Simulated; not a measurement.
The reference is Si in the diamond structure (space group Fd-3m, No. 227).

```
CELL_PARAMETERS angstrom
      0.00000     2.71688     2.71688
      2.71688     0.00000     2.71688
      2.71688     2.71688     0.00000
ATOMIC_POSITIONS crystal
  Si 0.00000 0.00000 0.00000
  Si 0.25000 0.25000 0.25000
```

Cartesian axes are those of the cell as printed.

Computed with PBEsol (PAW, scalar-relativistic without spin-orbit coupling).

For the base:

```
Property                                     Value
-----------------------------  -------------------
Valence-band top at Γ          0.00, 0.00, 0.00 eV
Band gap                                   0.47 eV
Shortest interatomic distance              2.353 Å
Pressure                                 -0.01 GPa
```

Perturbation: the cell is stretched by 2.50 % along z with no lateral relaxation, atoms relaxed at fixed cell.

### Question
How does this affect the valence-band top at Γ, band gap, shortest interatomic distance and pressure?

### Answer
The valence-band top at Γ (three highest levels, from the VBM) goes from 0.00, 0.00, 0.00 eV to 0.00, 0.00, -0.18 eV; the band gap decreases by 0.09 eV, from 0.47 eV to 0.38 eV; the shortest interatomic distance rises by 0.020 Å (2.353 Å → 2.373 Å); the pressure (mean of the normal stresses, compression positive) shrinks by 2.21 GPa to -2.22 GPa.

The cells carry an imposed strain or load. No phonon test of stability was made.
